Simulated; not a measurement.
Starting geometry of a relaxation of a model of amorphous In$_{24}$O$_{37}$Ag$_{2}$, as a machine-learned potential (CHGNet) left it. It is a model cell: composition and starting density were chosen by hand, and all elements were melted together.

```xyz
63
Lattice="9.6488 0.0000 0.0000 0.0000 9.6488 0.0000 0.0000 0.0000 9.6488" Properties=species:S:1:pos:R:3 pbc="T T T"
In     2.6635     6.2373     1.7410
In     0.6697     5.9630     8.5288
In     8.4133     8.2966     6.7230
In     5.5769     0.4283     6.9915
In     2.5056     3.4748     6.4743
In     8.8938     6.8124     2.6000
In     0.1394     0.7495     3.2366
In     3.9057     9.2952     0.7274
In     7.7462     3.7160     2.0660
In     1.2151     2.6280     0.2183
In     4.3316     3.3007     2.4112
In     1.6387     7.4480     4.8341
In     5.1626     6.6960     4.2066
In     3.4322     0.3693     4.0602
In     5.5726     3.3038     5.3759
In     1.2755     3.7712     3.4624
In     9.0036     2.0244     6.6965
In     8.3885     5.1307     5.5142
In     6.8923     0.8783     0.4713
In     7.4803     4.5732     8.6020
In     6.9015     9.4184     4.0263
In     4.0645     6.7180     7.6934
In     5.8324     6.7109     0.9241
In     2.0646     9.6469     7.6315
O      9.6288     2.6373     2.0182
O      7.8525     0.5461     2.3385
O      7.6045     0.5869     7.8800
O      2.5118     3.9193     1.4521
O      8.4301     6.1307     7.4908
O      0.5154     3.5934     5.5265
O      5.9597     8.7084     0.2536
O      7.6572     5.6420     1.0071
O      3.5169     3.5461     4.5908
O      6.4493     8.3843     5.9050
O      2.0431     9.4182     5.5138
O      8.8733     4.8585     3.4438
O      2.0514     0.6261     0.1423
O      3.6504     7.0123     5.6352
O      3.8647     8.3936     2.8104
O      4.0302     8.9911     7.9001
O      2.0320     1.6650     3.2763
O      0.7142     6.5216     0.8994
O      0.6812     8.3986     2.9276
O      5.5682     5.5881     8.6639
O      8.7118     0.5137     5.1775
O      9.6026     3.9407     8.8105
O      3.6155     7.2076     0.1710
O      1.3222     1.9723     7.5802
O      6.2439     5.3066     5.3064
O      4.6829     5.5559     2.3720
O      2.4779     5.2198     7.6793
O      0.5915     8.1474     7.8430
O      5.3060     0.9722     4.8535
O      6.2059     3.0892     3.3237
O      4.7720     1.5468     1.1661
O      7.0261     2.9330     0.2262
O      6.8082     7.5103     3.0113
O      7.4531     3.3990     6.6615
O      9.1831     7.1004     5.0612
O      1.8835     5.7968     3.5980
O      4.4828     2.3994     7.0398
Ag     0.2881     8.8239     0.5257
Ag     4.6079     3.3712     9.1122
```

These are PBE, scalar-relativistic without spin-orbit coupling (plane waves to 420 eV, PAW) values and carry that method's errors. Sampling: the zone centre alone; Fermi-Dirac width 0.02 eV; no spin polarisation. The cell may change its volume and shape.

Cut-offs for bonds: In-In 3.12 Å, In-O 2.66 Å, In-Ag 3.16 Å, O-O 1.58 Å, O-Ag 2.53 Å, Ag-Ag 3.19 Å. Two cations that share two anions don't count as bonded, nor two that share one unless they lie closer than In-In 3.04 Å, In-Ag 3.07 Å, Ag-Ag 3.10 Å.

Q: What does the relaxation do?

A: The energy falls by 24 meV/atom in 22 steps, and the largest force component goes from 0.32 to 0.024 eV/Å. The run converged. The volume changes by +0.8 %, to 905.7 Å³ (the energy change holds a step of up to some meV/atom where a fresh plane-wave basis is taken at the new cell). Stress components of up to 0.0 GPa stay. Mean coordination at one set of cut-offs (metal atoms count anions alone where O, N, F or Cl are present): In 5.33 to 5.29, O 3.65 to 3.65, Ag 3.50 to 4.00.

Q: How do the atoms move (Å, apart from the cell's own change and a common shift)?

A: 
```
atom     dx     dy     dz
----  -----  -----  -----
Ag62   0.53  -0.41  -0.04
O60   -0.30   0.12  -0.29
O43   -0.12   0.07  -0.40
O47   -0.35   0.11  -0.04
In2   -0.05  -0.20  -0.26
In17   0.21   0.22  -0.08
O37   -0.23  -0.15   0.10
In1    0.04  -0.21  -0.18
O42   -0.15  -0.06  -0.20
In23   0.16  -0.03   0.19
O30    0.17   0.16   0.08
O46   -0.10  -0.13  -0.17
O39    0.12   0.08   0.17
O45    0.01   0.20  -0.09
O52    0.11  -0.01   0.18
In13   0.05   0.18   0.08
O31   -0.06  -0.13   0.13
In18  -0.15   0.12   0.01
O27   -0.11  -0.14   0.07
O59    0.15   0.07   0.10
In14  -0.02   0.16   0.11
O32    0.07  -0.16   0.06
O48    0.18  -0.01   0.01
O49   -0.09   0.11   0.10
In6    0.07  -0.15   0.06
O26   -0.07   0.15  -0.04
O44   -0.04   0.00   0.16
O57    0.14  -0.02   0.05
In12   0.11  -0.08   0.05
In8    0.00  -0.06   0.14
O41   -0.11   0.01   0.10
O38   -0.03  -0.12   0.08
O36   -0.05  -0.09   0.10
In19  -0.11  -0.07  -0.04
O61    0.05   0.13  -0.01
O34    0.01   0.04  -0.13
In5    0.13  -0.04   0.00
In9   -0.01  -0.13   0.01
In7   -0.06   0.08  -0.08
O29   -0.09   0.08   0.05
In3   -0.06   0.02   0.11
In21   0.02   0.11  -0.05
O58    0.05   0.07  -0.09
O56   -0.10  -0.06  -0.04
O51    0.08  -0.03   0.09
O40    0.07   0.06   0.06
O33    0.03   0.04  -0.09
Ag63  -0.03   0.00   0.10
In22   0.03  -0.01   0.09
In24   0.08  -0.04  -0.03
O55   -0.08  -0.05  -0.01
In20  -0.07  -0.05   0.02
O28   -0.02  -0.06  -0.07
O53    0.02   0.09   0.00
O25    0.02   0.01  -0.09
In15   0.05   0.07   0.00
O50   -0.03   0.07   0.00
In10  -0.04  -0.02  -0.06
O35   -0.02  -0.04  -0.04
In4   -0.02   0.04  -0.03
In11   0.03   0.03   0.01
O54    0.00   0.04  -0.01
In16   0.01   0.02   0.03
```
